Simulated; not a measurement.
Start of a relaxation of Ga(As,N,Bi) alloy cell Bi2Ga8As3N3 (zinc blende start), prepared with a machine-learned potential:

```xyz
16
Lattice="-0.1345 5.6314 5.5733 5.4707 -0.0309 5.4707 5.5733 5.6314 -0.1345" Properties=species:S:1:pos:R:3 pbc="T T T"
Ga     0.3851     0.3736     0.3851
Ga     2.5936     2.8132     0.3962
Ga     2.5808     0.1932     2.5808
Ga     5.1441     3.0541     2.5824
Ga     0.3962     2.8132     2.5936
Ga     2.7188     4.8920     2.7188
Ga     2.5824     3.0541     5.1441
Ga     5.4185     5.6138     5.4185
N      1.4757     1.5137     1.4757
N      3.7636     3.8116     1.5301
As     4.1590     1.3472     4.1590
As     6.9077     4.2409     4.0036
N      1.5301     3.8116     3.7636
Bi     3.8832     7.2446     3.8832
As     4.0036     4.2409     6.9077
Bi     7.0049     7.1423     7.0049
```

These are PBE (plane waves to 420 eV, PAW) values and carry that method's errors. Spin–orbit coupling is left out. Its k-point mesh 4×4×4, Fermi–Dirac width 0.01 eV.

Held fixed: nothing of the cell; free forces relaxed under 0.03 eV/Å.

Question: What does it relax into, and how much energy is released?

Answer: The energy falls by 0.887 eV, and the end has space group Cm, which the start had and the run cannot lower.

```xyz
16
Lattice="-0.3110 5.8723 5.5516 5.1200 0.1141 5.1200 5.5516 5.8723 -0.3110" Properties=species:S:1:pos:R:3 pbc="T T T"
Ga     0.4165     0.0805     0.4165
Ga     2.5827     2.9762     0.3243
Ga     2.4804     0.3754     2.4804
Ga     5.0008     3.1762     2.3977
Ga     0.3243     2.9762     2.5827
Ga     2.5799     5.1567     2.5799
Ga     2.3977     3.1762     5.0008
Ga     5.0792     5.5828     5.0792
N      1.3955     1.7190     1.3955
N      3.6984     4.1556     1.3775
As     3.9908     1.5562     3.9908
As     6.6582     4.5321     3.6207
N      1.3775     4.1556     3.6984
Bi     3.7734     7.5694     3.7734
As     3.6207     4.5321     6.6582
Bi     6.4275     7.5733     6.4275
```
